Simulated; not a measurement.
A run: Si with a change (biaxial strain +3.00 %, plane normal [001], relaxed out of plane); PBE (PAW; 420 eV plane waves; without spin-orbit coupling).

Input:

Input:
```yaml
crystal:
  lattice:
    - [3.9841352802, 0, 0]
    - [0, 3.9841352802, 0]
    - [1.9920676401, -1.9920676401, 2.694127124]
  atoms:
    - { symbol: Si, position: [0, 0, 0] }
    - { symbol: Si, position: [0.75, 0.75, 0.5] }
basis: { ecutwfc: 420, ecutrho_ratio: 4, xc_grid: 2, fft_grid_basis: typed }
kpoints: { mp_grid: { grid: [10, 10, 10] } }
hamiltonian:
  xc: pbe
  dispersion: none
  pseudopotentials: { kind: paw }
scf: { occupations: { method: fermi_dirac, width: 0.05 } }
relax: { f_tol: 0.005, max_steps: 50, cell: { stress_tol: 0.01, fix: [a, b, gamma] } }
output: { forces: true, stress: true }
checkpoint: { write: state.ck, write_every: 1000 }
```

Output (explanatory and most iteration lines left out):

```
Relaxation: its limit of steps is 50 (relax.max_steps)
Pseudopotential: Si, paw, valence charge 4
Crystal: 2 atoms, lattice volume = 42.765 Å³
Basis set: ecut = 420 eV, 845 PW (Γ), exchange–correlation on 54×54×54 points (8 copies of the dense FFT grid, shifted against one another)
Bands: 8, of which v1, the nominal top of the filled ones, is band 4 counted from 1 (3 counted from 0)
Symmetry: 16 space group operations
Space group: I41/amd (ITA 141), of the structure as read, at distance tolerance 3.5e-5 Å
k-points: 102 of 1000
Functional: x = pbe(κ = 0.804, μ = 0.2195149727645171), c = pbe(β = 0.06672455060314922)
SCF iter   1: F=—  HF=-1271.581959 eV  |F-HF|=—  |Δ(HF+E_count)|=         —  Δρ=1.60e-3  dr2=9.18e-4  ethr=1.77e-3  ⟨swp⟩=6.0  Hψ=7268  notcnv=0
SCF iter   2: F=—  HF=-1271.582221 eV  |F-HF|=—  |Δ(HF+E_count)|=   2.62e-4  Δρ=6.38e-4  dr2=1.28e-4  ethr=1.15e-5  ⟨swp⟩=1.9  Hψ=1917  notcnv=0
SCF 1 converged in 6 iterations: F = -1271.582273 eV  dr2 = 2.29e-13
relax step   1: F+E_penalty+E_count = -1271.58227343 eV  Δ(F+E_penalty+E_count) = +0.000e0 eV  max|allowed force component| = 0.000e0 eV/Å  Δτ_max = 0.0000 Å  P = -3.599 GPa  Ω = 42.765 Å³  fix = [a, b, gamma]  reactions: a -4.914, b -4.914 GPa  (6 SCF iters, dr2 threshold 1.00e-7 eV, accepted)
[... steps on the carried basis left out ...]
relax step   3: F+E_penalty+E_count = -1271.58331089 eV  Δ(F+E_penalty+E_count) = -1.151e-5 eV  max|allowed force component| = 2.082e-17 eV/Å  Δτ_max = 0.0000 Å  P = -3.045 GPa  Ω = 42.435 Å³  energy of the carried Pulay correction = +4.073e-5 eV  fix = [a, b, gamma]  reactions: a -4.568, b -4.568 GPa  (3 SCF iters, dr2 threshold 1.81e-8 eV, accepted)
Crystal: 2 atoms, lattice volume = 42.435 Å³
SCF iter   1: F=—  HF=-1271.583266 eV  |F-HF|=—  |Δ(HF+E_count)|=         —  Δρ=6.00e-6  dr2=3.05e-9  ethr=9.30e-8  ⟨swp⟩=3.0  Hψ=9753  notcnv=0
SCF iter   2: F=—  HF=-1271.583274 eV  |F-HF|=—  |Δ(HF+E_count)|=   8.49e-6  Δρ=3.01e-6  dr2=7.42e-10  ethr=3.81e-11  ⟨swp⟩=2.2  Hψ=1267  notcnv=0
SCF 4 converged in 5 iterations: F = -1271.583274 eV  dr2 = 9.85e-14
SCF converged after 5 iterations
Free energy (F): -1271.583274 eV
Internal energy: -1271.583113 eV  (E = F + TS)
E sigma→0 (E₀):  -1271.583193 eV
Entropy (-TS):   -0.000162 eV (-0.081 meV/atom)
Fermi energy:    5.917709 eV
--- Forces (eV/Å), atoms counted from 1 ---
  atom   1  Si     0.00000000     0.00000000     0.00000000
  atom   2  Si     0.00000000     0.00000000     0.00000000
--- Stress (GPa, compression-positive) ---
       -4.568326       0.000000       0.000000
        0.000000      -4.568326       0.000000
        0.000000       0.000000      -0.004474
  P = ⅓ Tr σ = -3.0470 GPa (-30.470 kbar)
--- Relaxed structure (3 steps of the walk, 3 accepted, 1 SCFs on fresh bases) ---
  cell:  # Å, volume = 42.4353 Å³
    - [3.9841352802, 0.0, 0.0]
    - [0.0, 3.9841352802, 0.0]
    - [1.9920676401, -1.9920676401, 2.6733733258785097]
  atoms:
    - { symbol: Si, position: [1.1169723623275678e-36, -1.1169723623275678e-36, -2.2339447246551357e-36] }
    - { symbol: Si, position: [0.75, 0.75, 0.5] }
```

Whether these cells are dynamically stable was not tested. The cell was made from Si in the diamond structure (space group Fd-3m, No. 227) by this change: biaxial strain +3.00 %, plane normal [001], relaxed out of plane.
